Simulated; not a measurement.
## Band offsets of ZnO against MgO

Offsets in eV, ZnO less MgO, by the potential line-up in superlattices of n layers of MgO and m of ZnO; lattices are PBE's; HSE06 edges stand on the PBE line-up; where a layer carries a field, the mean of both interfaces. Materials are held in the type named, stable or not.

Levels used, each named beside its values: PBE (plane waves to 420 eV, PAW); HSE06 (plane waves to 420 eV, PAW). Geometries and values that name no level are of the first. Spin–orbit coupling is left out; PBE gaps are too small against experiment. HSE06 ran on meshes of its own (9×9×4, 6×4×4, 4×4×6); its edges and gaps are taken over the mesh and over extra points off it, mostly where PBE has its edges.

```csv
type and plane,in-plane lattice,n/m,interfaces,ΔEv PBE,ΔEc PBE,ΔEv HSE06,ΔEc HSE06
(1) wurtzite (0001),GaN -1 %,6/6,plain,+1.33,–,+1.31,-1.70
(2) wurtzite (0001),GaN -2 %,6/6,plain,+1.36,–,+1.34,-1.70
(3) wurtzite (0001),GaN -3 %,6/6,plain,+1.37,–,+1.36,-1.72
(4) wurtzite (0001),GaN +1 %,6/6,plain,+1.14,–,+1.11,-1.72
(5) wurtzite (0001),GaN +2 %,6/6,plain,?,–,?,-1.74
(6) wurtzite (0001),GaN +3 %,6/6,plain,+0.78,–,+0.76,-1.82
(7) wurtzite (0001),GaN,6/6,plain,+1.29,–,+1.26,-1.70
(8) wurtzite (10-10),GaN,4/4,plain,+1.28,–,+1.24,-1.48
(9) wurtzite (11-20),GaN,5/5,plain,+1.26,–,+1.21,-1.49
(10) wurtzite (11-20),GaN,7/7,plain,+1.27,–,+1.22,-1.48
```

Question: Fill in the missing entries.

Answer: 
- (5) wurtzite (0001), ΔEv PBE: +0.99
- (5) wurtzite (0001), ΔEv HSE06: +0.96
